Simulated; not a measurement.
# The (111) surface of rock-salt HfC in its 1x1 cell (cut with top plane Hf, bottom plane C), outermost plane spacing 1.34 Å in the ideal cut

Method: PBE (plane waves to 420 eV, PAW).

Set-up: 10 atoms, C5Hf5, 12.1 Å thick at the start; mesh 13x13x1; 0.1 eV smearing; dipole correction on; all atoms relaxed; start symmetry kept, larger cells not searched; no spin, no spin-orbit, no U.

```yaml
surface energy (mean of two unlike faces): 5.24 J/m²
surface energy before relaxation (mean of two unlike faces): 5.51 J/m²
work_function_of_the_top_face: 4.65 eV
energy_released_by_relaxation: 0.32 eV
cost: roughly 3.0 core-minutes
```
